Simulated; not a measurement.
Take SiO2 (space group P4_2/nmc, No. 137; a = 2.821 Å, c = 8.603 Å) as the base. Axes: x, y, z lie along a, b, c of the conventional cell.

The change: the cell is stretched by 1.57 % along z with no lateral relaxation; the atoms relax in the strained cell.

Levels (PAW): PBEsol (420 eV, no SOC); r2SCAN (500 eV, spin-orbit coupling left out).

The geometry is relaxed with PBEsol.

PBEsol gap character: indirect, M–Γ (48 % along) → Γ
PBEsol lowest conduction level above the VBM at special points: Γ 5.04 eV; Z 5.65 eV; M 7.27 eV; A 7.73 eV
PBEsol smallest direct gap: 5.35 eV

With r2SCAN at the same geometry, the gap character remains indirect, M–Γ (48 % along) → Γ; the lowest conduction level above the VBM at special points goes from Γ 5.04 eV; Z 5.65 eV; M 7.27 eV; A 7.73 eV to Γ 5.88 eV; Z 6.52 eV; M 8.18 eV; A 8.66 eV; the smallest direct gap goes up by 0.85 eV to 6.20 eV.

Single-point levels were not relaxed again; they use the geometry named. Relaxations can't break the symmetry they start with, and stability was not tested. This SiO2 is a hypothetical layered phase that may not exist: sheets of corner-sharing SiO4 tetrahedra are stacked along z with no Si–O bonds between them, so the stretch mainly widens the space between sheets.
